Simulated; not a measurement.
ZnSiP2: response to strain

Take ZnSiP₂ in the chalcopyrite structure (space group I-42d, No. 122; a = 5.306 Å, c = 10.380 Å) as the base. Axes: x, y, z lie along a, b, c of the conventional cell.

Strains are applied to the cell and any free atomic positions relax; under biaxial strain the out-of-plane vector relaxes too.

Calculations: Kohn–Sham DFT with the LDA functional, run with PAW and 420 eV plane waves, without spin-orbit coupling.

Notes on the quantities. energy relative to the base: free energy F.

```json
[
 {"change": "base", "energy relative to the base": "0 meV/atom", "band gap": "1.11 eV", "ratio −ε⊥/ε∥": "–"},
 {"change": "biaxial strain −3.00 %, plane normal [001], relaxed out of plane", "energy relative to the base": "+17 meV/atom", "band gap": "1.01 eV", "ratio −ε⊥/ε∥": "0.94"},
 {"change": "biaxial strain −2.25 %, plane normal [001], relaxed out of plane", "energy relative to the base": "+9.1 meV/atom", "band gap": "?", "ratio −ε⊥/ε∥": "0.95"},
 {"change": "biaxial strain −1.50 %, plane normal [001], relaxed out of plane", "energy relative to the base": "?", "band gap": "1.16 eV", "ratio −ε⊥/ε∥": "0.95"},
 {"change": "biaxial strain −0.75 %, plane normal [001], relaxed out of plane", "energy relative to the base": "+1.0 meV/atom", "band gap": "1.19 eV", "ratio −ε⊥/ε∥": "–"}
]
```

Problem. Complete the table.

Solution. 
- biaxial strain −2.25 %, plane normal [001], relaxed out of plane, band gap: 1.08 eV
- biaxial strain −1.50 %, plane normal [001], relaxed out of plane, energy relative to the base: +4.0 meV/atom

Stability against distortions was not tested.
